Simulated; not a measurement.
## IrGe (space group Pnma, No. 62)

Space group Pnma (No. 62); a = 5.5501 Å, b = 3.5574 Å, c = 6.2501 Å, α = β = γ = 90.00°

```tsv
atom	site	symmetry	x	y	z
Ge	4c	.m.	0.1904	0.2500	0.4217
Ir	4c	.m.	0.0043	0.2500	0.7943
```

Level of theory: PBEsol, no spin-orbit coupling. Settings: 9×13×8 k-points, 0.05 eV Fermi–Dirac smearing.

The volume per atom is 15.42 Å³ and the density is 14.26 g/cm³. The band gap is zero and the total energy is -8026.595 eV/atom (σ→0; compares only within this code and set-up).

Stability against distortions was not tested. All final runs are without spin polarisation.
